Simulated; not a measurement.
MoN₂ (model structure, started from the MoS2 type, R3m, No. 160, 3 atoms in the cell), treated with PBE-D3(BJ) (plane waves, PAW).

The input as run:

Input:
```yaml
crystal:
  lattice:
    - [1.5489323929, 0.894276534, 3.8684579502]
    - [-1.5489323929, 0.894276534, 3.8684579502]
    - [0.0, -1.788553068, 3.8684579502]
  atoms:
    - { symbol: Mo, position: [1.0096309404, 1.0096309404, 1.0096309404] }
    - { symbol: N, position: [0.4169248993, 0.4169248993, 0.4169248993] }
    - { symbol: N, position: [0.2394641604, 0.2394641604, 0.2394641604] }
basis:
  ecutwfc: 520
  ecutrho_ratio: 4
  xc_grid: 2
kpoints:
  mp_grid: { grid: [24, 24, 24] }
hamiltonian:
  xc: pbe
  dispersion: d3bj
  pseudopotentials: { kind: paw }
scf:
  occupations: { method: fermi_dirac, width: 0.05 }
output:
  forces: true
  stress: true
  eigenvalues: true
relax:
  f_tol: 0.004
  escape_saddle: false
  max_steps: 80
  cell: { stress_tol: 0.02, fix: [volume] }
```

The run printed, among other lines:

```
Relaxation: its limit of steps is 80 (relax.max_steps)
Crystal: 3 atoms, lattice volume = 32.151 Å³
Basis set: ecut = 520 eV, 843 PW (Γ), exchange–correlation on 64×64×64 points (8 copies of the dense FFT grid, shifted against one another)
Bands: 16, of which v1, the nominal top of the filled ones, is band 12 counted from 1 (11 counted from 0)
Symmetry: 6 space group operations
Space group: R3m (ITA 160), of the structure as read, at distance tolerance 3.2e-5 Å
k-points: 1313 of 13824 (time reversal used)
Functional: x = pbe(κ = 0.804, μ = 0.2195149727645171), c = pbe(β = 0.06672455060314922)
SCF iter   1: F=—  HF=-5723.537202 eV  |F-HF|=—  |Δ(HF+E_count)|=         —  Δρ=2.17e-2  dr2=1.90e-1
SCF iter   2: F=—  HF=-5723.521041 eV  |F-HF|=—  |Δ(HF+E_count)|=   1.62e-2  Δρ=1.10e-2  dr2=5.38e-2
  ...
SCF 1 converged in 7 iterations: F = -5723.514416 eV  dr2 = 5.52e-8
Crystal: 3 atoms, lattice volume = 32.151 Å³
Initial density: handed on by an earlier stage of this run
SCF 2 converged in 6 iterations: F = -5723.519506 eV  dr2 = 1.42e-8
Crystal: 3 atoms, lattice volume = 32.151 Å³
SCF 3 converged in 6 iterations: F = -5723.520176 eV  dr2 = 5.02e-9
Crystal: 3 atoms, lattice volume = 32.151 Å³
SCF 4 converged in 6 iterations: F = -5723.520208 eV  dr2 = 7.40e-11
Crystal: 3 atoms, lattice volume = 32.151 Å³
SCF 5 converged in 6 iterations: F = -5723.520220 eV  dr2 = 3.93e-11
Crystal: 3 atoms, lattice volume = 32.151 Å³
SCF iter   7: F=-5723.520224 eV  HF=-5723.520224 eV  |F-HF|=9.09e-13  |Δ(HF+E_count)|=  9.09e-13  Δρ=3.86e-9  dr2=3.68e-15
SCF iter   8: F=-5723.520224 eV  HF=-5723.520224 eV  |F-HF|=0.00e0  |Δ(HF+E_count)|=  9.09e-13  Δρ=1.08e-9  dr2=1.39e-16
SCF 6 converged in 8 iterations: F = -5723.520224 eV  dr2 = 1.39e-16
SCF converged after 8 iterations
Free energy (F): -5723.520224 eV
Internal energy: -5723.511659 eV  (E = F + TS)
E sigma→0 (E₀):  -5723.515941 eV
Fermi energy:    14.072000 eV
--- Forces (eV/Å), atoms counted from 1 ---
  atom   1  Mo    -0.00000000     0.00000000     0.00061967
  atom   2  N     -0.00000000     0.00000000     0.00091373
  atom   3  N     -0.00000000     0.00000000    -0.00153342
--- Stress (GPa, compression-positive) ---
       -2.283366       0.000000       0.000000
        0.000000      -2.283366      -0.000000
        0.000000      -0.000000      -2.265792
  P = ⅓ Tr σ = -2.2775 GPa (-22.775 kbar)
```

The cell is one volume of an energy–volume scan, off the minimum. The run was not spin-polarised and no magnetic state was tried, so a magnetic state could lie lower.

Note: the relaxation could raise the start's symmetry but not lower it, so the cell can be a saddle point.

A model structure was made by putting elements into a prototype or built by hand; it is no filed structure, need not be a known phase, and can be a saddle point held by its symmetry.
